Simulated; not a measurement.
```yaml
crystal:
  lattice:
    - [3.12142, 0.00000, 0.00000]
    - [-1.56071, 2.70323, 0.00000]
    - [0.00000, 0.00000, 28.05000]
  atoms:
    - { symbol: Al, position: [0.33333, 0.66667, 0.31031] }
    - { symbol: N, position: [0.66667, 0.33333, 0.30987] }
    - { symbol: Al, position: [0.33333, 0.66667, 0.43713] }
    - { symbol: N, position: [0.00000, 0.00000, 0.43712] }
    - { symbol: Al, position: [0.33333, 0.66667, 0.56290] }
    - { symbol: N, position: [0.66667, 0.33333, 0.56291] }
    - { symbol: Al, position: [0.33333, 0.66667, 0.68967] }
    - { symbol: N, position: [0.00000, 0.00000, 0.69011] }
```

Calculation: PBE+D3(BJ) (plane waves to 420 eV, PAW). Scalar-relativistic, without spin–orbit coupling; PBE gaps are too small against experiment. Its k-point mesh 12×12×1, Fermi–Dirac width 0.01 eV. A dipole correction is on.

Q: Name the layers and their stacking, and give its gap.

A: 4 layers of AlN-ML, started at antiparallel, shifted by (2/3,1/3) (facing Al atop Al, which symmetry holds, so that the layers could not slide to a lower stacking; AlN-ML a predicted or substrate-bound sheet, here free).
- step of the vacuum level across the stack (top less bottom): 0.00 eV
- PBE gap over the mesh and listed points off it: 2.19 eV, indirect (lowest direct gap 2.89 eV)
- valence and conduction edges under the vacuum level of the lower face: 5.40 and 3.20 eV
